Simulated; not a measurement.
Take SrTiO$_{3}$ in the cubic perovskite structure (space group Pm-3m, No. 221; a = 3.891 Å) as the base.

The other end (x = 1) is BaTiO$_{3}$ in the cubic perovskite structure (space group Pm-3m, No. 221): 12.51 Å³/atom, gap 1.82 eV; this end may not be an ambient phase.

All numbers come from PBEsol (PAW, scalar-relativistic without spin-orbit coupling).

For the base:

| Property | Value |
|---|---|
| Band gap | 1.85 eV |
| Volume per atom | 11.78 Å³ |

Modification: a fraction x = 0.5 of the Sr sites is given to Ba, ordered in a cell of 10 atoms (starting symmetry P4/mmm) and fully relaxed.

Tabulated Pauling electronegativity and covalent radius: Sr 0.95, 1.95 Å; Ba 0.89, 2.15 Å.

Starting cell:

```
CELL_PARAMETERS angstrom
     -3.93087     0.00000     0.00000
      0.00000    -3.93087     0.00000
      0.00000     0.00000     7.86175
ATOMIC_POSITIONS crystal
  Sr 0.00000 0.00000 0.00000
  Ba 0.00000 0.00000 0.50000
  Ti 0.50000 0.50000 0.25000
  Ti 0.50000 0.50000 0.75000
  O  0.00000 0.50000 0.25000
  O  0.00000 0.50000 0.75000
  O  0.50000 0.50000 0.00000
  O  0.50000 0.50000 0.50000
  O  0.50000 0.00000 0.25000
  O  0.50000 0.00000 0.75000
```

Question: Estimate the effect on the band gap, volume per atom and gap character.

Answer: The band gap shrinks by 0.02 eV (1.85 eV → 1.83 eV); the volume per atom rises by 0.363 Å³ to 12.15 Å³; the gap character (in this cell's own zone, which can be folded) is indirect, M → Γ.

These are small ordered cells, not random alloys; other orderings at the same x differ. Stability against distortions was not tested. The final runs are not spin-polarised. Many cubic perovskites are stable only at high temperature; tilts and polar distortions were not tested. This is not the structure that BaTiO3 has at room temperature and ambient pressure. Labels are those of the standard path for the cell's own space group.
